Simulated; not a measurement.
Troubleshooting the program: a failed run on a (101) slab of NiSb (cut from a parent of space group no. 194; 8 atoms in the cell). The aim is a self-consistent single point with DFT, PBE, plane waves, default PAW files.

Cell that was meant: a = 3.8385 Å, b = 6.3015 Å, c = 17.4310 Å, α = 90.00°, β = 90.00°, γ = 107.73°.

Part of the input:

Input:
```yaml
    kind: paw
scf:
  occupations:
    method: marzari
    width: 0.01 Ry
output:
  forces: true
```

Log, with long lists cut:

```
Error: YAML parse error: error: line 26 column 13: unknown occupation method `marzari` (expected fermi_dirac | gaussian | methfessel_paxton | cold | fixed | tetrahedron | tetrahedron_uncorrected | explicit)
  --> <input>:26:13
   |
24 | scf:
25 |   occupations:
26 |     method: marzari
   |             ^ unknown occupation method `marzari` (expected fermi_dirac | gaussian | methfessel_paxton | cold | fixed | tetrahedron | [...]
27 |     width: 0.01 Ry
28 | output:
   |
```

Task: From the messages shown, name the fault and mend the input.

Result: The fault is a value that the program does not know. The key takes a closed list of words, and names differ between codes. Here `marzari` stands for Marzari–Vanderbilt cold smearing, which this key calls `cold`. To fix it, use one of the words that the key accepts: `cold` keeps the method that was asked for. The program stopped before any SCF iteration.

The sound input it was made from differs as follows (it uses Gaussian smearing, which is a different method from cold smearing):
```diff
-    method: marzari
+    method: gaussian
```

With that input, the run converged in 11 iterations: free energy E − TS (on the zero of these files) -49294.4758 eV; Fermi level (on the code's own zero) 2.19 eV; pressure averaged over the cell with its vacuum -0.39 GPa; largest force (vector length) 0.742 eV/Å (DFT, PBE, plane waves, default PAW files).

On the sound input: the starting cell comes from a database of computed structures (which also holds hypothetical and non-ambient phases and stackings), without a prior relaxation at this level. The slab is cut from that crystal, and its faces are unrelaxed. Its lattice was rescaled in the plane by a random factor within 2.5 % of one. Spin polarisation is off. The two faces of this cut differ, and no dipole correction was used.
